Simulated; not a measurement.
Structure of liquid or glassy (it is in mid-quench) In$_{24}$O$_{39}$Ga$_{2}$ (periodic cell): The frame is taken from the quench, at a set temperature of 1740 K (mean kinetic temperature of the ramp that ends there 1998 K), run with the CHGNet potential and a short-range wall. O atoms were pushed apart under 1.9 Å during the dynamics, to hinder bonds among them. The volume is set by the preparation, not predicted. It is a model cell: composition and starting density were chosen by hand, and all elements were melted together. Levels lie close to the Fermi energy in this frame, and no moments were tried. The stretch lasted under a few ps.

```yaml
crystal:
  lattice:
    - [9.69325, 0.00000, 0.00000]
    - [0.00000, 9.69325, 0.00000]
    - [0.00000, 0.00000, 9.69325]
  atoms:
    - { symbol: In, position: [0.18696, 0.51071, 0.91074] }
    - { symbol: In, position: [0.98023, 0.96598, 0.73755] }
    - { symbol: In, position: [0.04769, 0.54718, 0.25723] }
    - { symbol: In, position: [0.96158, 0.28695, 0.81647] }
    - { symbol: In, position: [0.26301, 0.13046, 0.88923] }
    - { symbol: In, position: [0.40756, 0.39752, 0.15590] }
    - { symbol: In, position: [0.51144, 0.26664, 0.53921] }
    - { symbol: In, position: [0.29406, 0.77427, 0.73949] }
    - { symbol: In, position: [0.80984, 0.48289, 0.56369] }
    - { symbol: In, position: [0.67394, 0.68733, 0.24150] }
    - { symbol: In, position: [0.49756, 0.02428, 0.26178] }
    - { symbol: In, position: [0.09440, 0.18121, 0.24647] }
    - { symbol: In, position: [0.51161, 0.53527, 0.86871] }
    - { symbol: In, position: [0.13517, 0.39876, 0.57286] }
    - { symbol: In, position: [0.84053, 0.18125, 0.43422] }
    - { symbol: In, position: [0.61477, 0.17589, 0.86940] }
    - { symbol: In, position: [0.88058, 0.68463, 0.86625] }
    - { symbol: In, position: [0.35892, 0.72403, 0.38129] }
    - { symbol: In, position: [0.18463, 0.88928, 0.04871] }
    - { symbol: In, position: [0.05833, 0.90376, 0.38080] }
    - { symbol: In, position: [0.65080, 0.92184, 0.61222] }
    - { symbol: In, position: [0.77915, 0.38802, 0.11944] }
    - { symbol: In, position: [0.84446, 0.02484, 0.05161] }
    - { symbol: In, position: [0.57749, 0.82917, 0.96906] }
    - { symbol: O, position: [0.31625, 0.54836, 0.73401] }
    - { symbol: O, position: [0.56878, 0.42133, 0.68098] }
    - { symbol: O, position: [0.03728, 0.04406, 0.93429] }
    - { symbol: O, position: [0.79925, 0.23756, 0.96043] }
    - { symbol: O, position: [0.69099, 0.35348, 0.42316] }
    - { symbol: O, position: [0.00820, 0.81134, 0.57245] }
    - { symbol: O, position: [0.97529, 0.55421, 0.00318] }
    - { symbol: O, position: [0.49639, 0.56805, 0.38578] }
    - { symbol: O, position: [0.53284, 0.08436, 0.68615] }
    - { symbol: O, position: [0.74387, 0.69770, 0.51124] }
    - { symbol: O, position: [0.16762, 0.32184, 0.80702] }
    - { symbol: O, position: [0.85052, 0.56749, 0.27205] }
    - { symbol: O, position: [0.48978, 0.80727, 0.18924] }
    - { symbol: O, position: [0.23697, 0.01387, 0.72449] }
    - { symbol: O, position: [0.63122, 0.08663, 0.43660] }
    - { symbol: O, position: [0.18576, 0.58736, 0.43145] }
    - { symbol: O, position: [0.85015, 0.18746, 0.20742] }
    - { symbol: O, position: [0.77358, 0.81364, 0.07919] }
    - { symbol: O, position: [0.80981, 0.27792, 0.64220] }
    - { symbol: O, position: [0.09738, 0.75400, 0.82251] }
    - { symbol: O, position: [0.28026, 0.08537, 0.09191] }
    - { symbol: O, position: [0.62172, 0.70200, 0.78480] }
    - { symbol: O, position: [0.13954, 0.36301, 0.14606] }
    - { symbol: O, position: [0.76157, 0.92436, 0.82687] }
    - { symbol: O, position: [0.46042, 0.31348, 0.96668] }
    - { symbol: O, position: [0.94711, 0.51134, 0.73675] }
    - { symbol: O, position: [0.84705, 0.00588, 0.56173] }
    - { symbol: O, position: [0.61677, 0.48963, 0.16155] }
    - { symbol: O, position: [0.31087, 0.28168, 0.58432] }
    - { symbol: O, position: [0.36858, 0.81947, 0.93296] }
    - { symbol: O, position: [0.01272, 0.98248, 0.18194] }
    - { symbol: O, position: [0.35262, 0.57418, 0.02227] }
    - { symbol: O, position: [0.63632, 0.04840, 0.06246] }
    - { symbol: O, position: [0.36145, 0.97416, 0.43569] }
    - { symbol: O, position: [0.10126, 0.11843, 0.45971] }
    - { symbol: O, position: [0.20243, 0.79793, 0.21965] }
    - { symbol: O, position: [0.97967, 0.33917, 0.44958] }
    - { symbol: O, position: [0.43317, 0.25141, 0.31278] }
    - { symbol: O, position: [0.43280, 0.75382, 0.60066] }
    - { symbol: Ga, position: [0.55868, 0.60140, 0.57425] }
    - { symbol: Ga, position: [0.28874, 0.09174, 0.54454] }
```

Calculation: PBE, scalar-relativistic without spin-orbit coupling (plane waves to 420 eV, PAW). Sampling: the zone centre alone; Fermi-Dirac width 0.1 eV; no spin polarisation. One k-point is coarse where levels lie close to the Fermi energy, as here: forces can move by some tenths of an eV/Å on a denser mesh.

What static pressure (without the ions' kinetic part) does the frame have on this sampling and cutoff?

1.76 GPa

Give the DFT forces beside those of the CHGNet potential, and the mean absolute difference of the components.


```json
[
 {"atom": "In1", "Fx": "-1.51", "Fy": "0.93", "Fz": "0.16", "Fx CHGNet": "-1.44", "Fy CHGNet": "1.00", "Fz CHGNet": "0.17"},
 {"atom": "In2", "Fx": "0.25", "Fy": "-1.34", "Fz": "-1.18", "Fx CHGNet": "0.14", "Fy CHGNet": "-1.42", "Fz CHGNet": "-1.34"},
 {"atom": "In3", "Fx": "2.80", "Fy": "-0.34", "Fz": "-0.30", "Fx CHGNet": "2.71", "Fy CHGNet": "-0.28", "Fz CHGNet": "-0.28"},
 {"atom": "In4", "Fx": "-2.87", "Fy": "0.61", "Fz": "-0.31", "Fx CHGNet": "-2.39", "Fy CHGNet": "0.56", "Fz CHGNet": "-0.62"},
 {"atom": "In5", "Fx": "0.72", "Fy": "2.43", "Fz": "0.69", "Fx CHGNet": "0.71", "Fy CHGNet": "2.24", "Fz CHGNet": "0.87"},
 {"atom": "In6", "Fx": "-0.13", "Fy": "0.05", "Fz": "1.36", "Fx CHGNet": "-0.08", "Fy CHGNet": "-0.09", "Fz CHGNet": "1.36"},
 {"atom": "In7", "Fx": "3.05", "Fy": "0.31", "Fz": "-2.27", "Fx CHGNet": "2.88", "Fy CHGNet": "-0.02", "Fz CHGNet": "-2.25"},
 {"atom": "In8", "Fx": "-2.13", "Fy": "0.15", "Fz": "0.97", "Fx CHGNet": "-2.08", "Fy CHGNet": "0.02", "Fz CHGNet": "0.87"},
 {"atom": "In9", "Fx": "0.60", "Fy": "-0.18", "Fz": "-1.04", "Fx CHGNet": "0.55", "Fy CHGNet": "-0.13", "Fz CHGNet": "-0.84"},
 {"atom": "In10", "Fx": "0.05", "Fy": "-0.38", "Fz": "1.26", "Fx CHGNet": "-0.06", "Fy CHGNet": "-0.27", "Fz CHGNet": "1.29"},
 {"atom": "In11", "Fx": "0.08", "Fy": "1.63", "Fz": "-0.33", "Fx CHGNet": "0.02", "Fy CHGNet": "1.55", "Fz CHGNet": "-0.04"},
 {"atom": "In12", "Fx": "0.45", "Fy": "0.85", "Fz": "-1.08", "Fx CHGNet": "0.29", "Fy CHGNet": "0.53", "Fz CHGNet": "-0.94"},
 {"atom": "In13", "Fx": "-1.80", "Fy": "-1.96", "Fz": "-0.14", "Fx CHGNet": "-1.60", "Fy CHGNet": "-1.67", "Fz CHGNet": "-0.13"},
 {"atom": "In14", "Fx": "1.87", "Fy": "2.12", "Fz": "0.15", "Fx CHGNet": "1.60", "Fy CHGNet": "1.85", "Fz CHGNet": "0.17"},
 {"atom": "In15", "Fx": "-2.04", "Fy": "-0.24", "Fz": "0.08", "Fx CHGNet": "-1.98", "Fy CHGNet": "-0.46", "Fz CHGNet": "0.31"},
 {"atom": "In16", "Fx": "-0.93", "Fy": "-0.18", "Fz": "0.04", "Fx CHGNet": "-1.07", "Fy CHGNet": "-0.23", "Fz CHGNet": "-0.17"},
 {"atom": "In17", "Fx": "-0.17", "Fy": "0.58", "Fz": "-0.20", "Fx CHGNet": "-0.17", "Fy CHGNet": "0.57", "Fz CHGNet": "-0.27"},
 {"atom": "In18", "Fx": "-1.69", "Fy": "1.04", "Fz": "-1.02", "Fx CHGNet": "-1.52", "Fy CHGNet": "1.27", "Fz CHGNet": "-0.94"},
 {"atom": "In19", "Fx": "-0.09", "Fy": "0.40", "Fz": "-2.43", "Fx CHGNet": "-0.40", "Fy CHGNet": "0.59", "Fz CHGNet": "-2.68"},
 {"atom": "In20", "Fx": "0.14", "Fy": "-1.18", "Fz": "0.73", "Fx CHGNet": "-0.10", "Fy CHGNet": "-1.04", "Fz CHGNet": "0.74"},
 {"atom": "In21", "Fx": "0.58", "Fy": "-0.62", "Fz": "-0.48", "Fx CHGNet": "0.95", "Fy CHGNet": "-0.38", "Fz CHGNet": "-0.49"},
 {"atom": "In22", "Fx": "2.87", "Fy": "-1.54", "Fz": "1.15", "Fx CHGNet": "2.45", "Fy CHGNet": "-1.03", "Fz CHGNet": "1.08"},
 {"atom": "In23", "Fx": "0.25", "Fy": "-0.29", "Fz": "0.49", "Fx CHGNet": "0.20", "Fy CHGNet": "-0.37", "Fz CHGNet": "0.40"},
 {"atom": "In24", "Fx": "0.70", "Fy": "1.77", "Fz": "0.69", "Fx CHGNet": "0.76", "Fy CHGNet": "1.52", "Fz CHGNet": "0.45"},
 {"atom": "O25", "Fx": "-0.52", "Fy": "0.36", "Fz": "0.63", "Fx CHGNet": "-0.61", "Fy CHGNet": "0.27", "Fz CHGNet": "0.67"},
 {"atom": "O26", "Fx": "0.72", "Fy": "2.12", "Fz": "-0.01", "Fx CHGNet": "0.62", "Fy CHGNet": "2.30", "Fz CHGNet": "-0.05"},
 {"atom": "O27", "Fx": "-0.10", "Fy": "0.62", "Fz": "-1.46", "Fx CHGNet": "0.07", "Fy CHGNet": "0.50", "Fz CHGNet": "-1.45"},
 {"atom": "O28", "Fx": "0.92", "Fy": "1.21", "Fz": "-1.67", "Fx CHGNet": "0.74", "Fy CHGNet": "0.92", "Fz CHGNet": "-1.46"},
 {"atom": "O29", "Fx": "-0.15", "Fy": "0.53", "Fz": "0.36", "Fx CHGNet": "0.13", "Fy CHGNet": "0.60", "Fz CHGNet": "0.29"},
 {"atom": "O30", "Fx": "0.68", "Fy": "0.77", "Fz": "-0.80", "Fx CHGNet": "1.09", "Fy CHGNet": "0.55", "Fz CHGNet": "-0.55"},
 {"atom": "O31", "Fx": "0.64", "Fy": "-1.07", "Fz": "1.16", "Fx CHGNet": "0.61", "Fy CHGNet": "-1.00", "Fz CHGNet": "1.27"},
 {"atom": "O32", "Fx": "0.84", "Fy": "0.13", "Fz": "0.77", "Fx CHGNet": "0.75", "Fy CHGNet": "0.33", "Fz CHGNet": "0.91"},
 {"atom": "O33", "Fx": "-0.70", "Fy": "1.10", "Fz": "1.69", "Fx CHGNet": "-0.60", "Fy CHGNet": "0.93", "Fz CHGNet": "1.70"},
 {"atom": "O34", "Fx": "-2.09", "Fy": "-0.63", "Fz": "0.54", "Fx CHGNet": "-2.42", "Fy CHGNet": "-1.04", "Fz CHGNet": "0.50"},
 {"atom": "O35", "Fx": "-0.36", "Fy": "-1.19", "Fz": "0.22", "Fx CHGNet": "-0.46", "Fy CHGNet": "-1.10", "Fz CHGNet": "0.15"},
 {"atom": "O36", "Fx": "-1.14", "Fy": "-0.51", "Fz": "0.08", "Fx CHGNet": "-0.80", "Fy CHGNet": "-0.57", "Fz CHGNet": "0.04"},
 {"atom": "O37", "Fx": "0.97", "Fy": "0.42", "Fz": "1.39", "Fx CHGNet": "0.96", "Fy CHGNet": "0.49", "Fz CHGNet": "1.21"},
 {"atom": "O38", "Fx": "-0.53", "Fy": "-0.99", "Fz": "-2.16", "Fx CHGNet": "-0.37", "Fy CHGNet": "-1.02", "Fz CHGNet": "-1.71"},
 {"atom": "O39", "Fx": "-0.48", "Fy": "-1.34", "Fz": "-0.70", "Fx CHGNet": "-0.53", "Fy CHGNet": "-1.32", "Fz CHGNet": "-0.84"},
 {"atom": "O40", "Fx": "-0.88", "Fy": "-0.75", "Fz": "-0.32", "Fx CHGNet": "-0.90", "Fy CHGNet": "-0.72", "Fz CHGNet": "-0.56"},
 {"atom": "O41", "Fx": "0.88", "Fy": "1.49", "Fz": "1.34", "Fx CHGNet": "0.85", "Fy CHGNet": "1.47", "Fz CHGNet": "1.15"},
 {"atom": "O42", "Fx": "-0.10", "Fy": "-1.83", "Fz": "-0.25", "Fx CHGNet": "-0.01", "Fy CHGNet": "-1.91", "Fz CHGNet": "-0.16"},
 {"atom": "O43", "Fx": "0.69", "Fy": "-1.25", "Fz": "2.30", "Fx CHGNet": "0.77", "Fy CHGNet": "-0.77", "Fz CHGNet": "2.42"},
 {"atom": "O44", "Fx": "-0.93", "Fy": "0.81", "Fz": "1.60", "Fx CHGNet": "-0.85", "Fy CHGNet": "0.99", "Fz CHGNet": "1.58"},
 {"atom": "O45", "Fx": "0.24", "Fy": "-0.10", "Fz": "0.86", "Fx CHGNet": "0.22", "Fy CHGNet": "-0.03", "Fz CHGNet": "0.81"},
 {"atom": "O46", "Fx": "0.81", "Fy": "-1.05", "Fz": "1.08", "Fx CHGNet": "0.60", "Fy CHGNet": "-0.97", "Fz CHGNet": "0.70"},
 {"atom": "O47", "Fx": "0.53", "Fy": "0.94", "Fz": "0.50", "Fx CHGNet": "0.52", "Fy CHGNet": "0.97", "Fz CHGNet": "0.44"},
 {"atom": "O48", "Fx": "0.99", "Fy": "0.21", "Fz": "-0.47", "Fx CHGNet": "0.78", "Fy CHGNet": "0.18", "Fz CHGNet": "-0.42"},
 {"atom": "O49", "Fx": "0.77", "Fy": "-0.72", "Fz": "-2.07", "Fx CHGNet": "0.60", "Fy CHGNet": "-0.77", "Fz CHGNet": "-1.88"},
 {"atom": "O50", "Fx": "-0.18", "Fy": "-0.53", "Fz": "-0.90", "Fx CHGNet": "-0.11", "Fy CHGNet": "-0.60", "Fz CHGNet": "-0.88"},
 {"atom": "O51", "Fx": "1.01", "Fy": "-0.44", "Fz": "0.13", "Fx CHGNet": "0.65", "Fy CHGNet": "-0.25", "Fz CHGNet": "0.27"},
 {"atom": "O52", "Fx": "-2.44", "Fy": "1.26", "Fz": "-1.40", "Fx CHGNet": "-2.02", "Fy CHGNet": "0.96", "Fz CHGNet": "-1.25"},
 {"atom": "O53", "Fx": "-0.63", "Fy": "-1.33", "Fz": "-0.08", "Fx CHGNet": "-0.76", "Fy CHGNet": "-1.36", "Fz CHGNet": "-0.21"},
 {"atom": "O54", "Fx": "-0.27", "Fy": "1.31", "Fz": "-0.32", "Fx CHGNet": "-0.28", "Fy CHGNet": "1.33", "Fz CHGNet": "-0.29"},
 {"atom": "O55", "Fx": "0.50", "Fy": "-0.57", "Fz": "1.45", "Fx CHGNet": "0.68", "Fy CHGNet": "-0.46", "Fz CHGNet": "1.49"},
 {"atom": "O56", "Fx": "0.76", "Fy": "-1.00", "Fz": "1.45", "Fx CHGNet": "0.85", "Fy CHGNet": "-0.91", "Fz CHGNet": "1.29"},
 {"atom": "O57", "Fx": "-3.05", "Fy": "-0.12", "Fz": "-0.47", "Fx CHGNet": "-2.99", "Fy CHGNet": "0.04", "Fz CHGNet": "-0.34"},
 {"atom": "O58", "Fx": "0.83", "Fy": "-2.48", "Fz": "-2.30", "Fx CHGNet": "0.69", "Fy CHGNet": "-2.24", "Fz CHGNet": "-2.06"},
 {"atom": "O59", "Fx": "0.70", "Fy": "-1.62", "Fz": "-0.82", "Fx CHGNet": "0.81", "Fy CHGNet": "-1.57", "Fz CHGNet": "-0.73"},
 {"atom": "O60", "Fx": "-0.29", "Fy": "-2.67", "Fz": "4.79", "Fx CHGNet": "-0.29", "Fy CHGNet": "-2.71", "Fz CHGNet": "4.83"},
 {"atom": "O61", "Fx": "0.70", "Fy": "2.70", "Fz": "-0.98", "Fx CHGNet": "0.67", "Fy CHGNet": "2.58", "Fz CHGNet": "-1.07"},
 {"atom": "O62", "Fx": "-0.24", "Fy": "-0.63", "Fz": "-0.44", "Fx CHGNet": "-0.43", "Fy CHGNet": "-0.53", "Fz CHGNet": "-0.56"},
 {"atom": "O63", "Fx": "2.75", "Fy": "0.46", "Fz": "-3.14", "Fx CHGNet": "2.72", "Fy CHGNet": "0.34", "Fz CHGNet": "-3.04"},
 {"atom": "Ga64", "Fx": "-0.33", "Fy": "0.41", "Fz": "-0.56", "Fx CHGNet": "-0.11", "Fy CHGNet": "0.41", "Fz CHGNet": "-0.43"},
 {"atom": "Ga65", "Fx": "-2.61", "Fy": "1.37", "Fz": "1.97", "Fx CHGNet": "-2.22", "Fy CHGNet": "1.37", "Fz CHGNet": "1.52"}
]
```
(forces in eV/Å)
Mean absolute difference 0.135 eV/Å against an r.m.s. DFT component of 1.25 eV/Å.
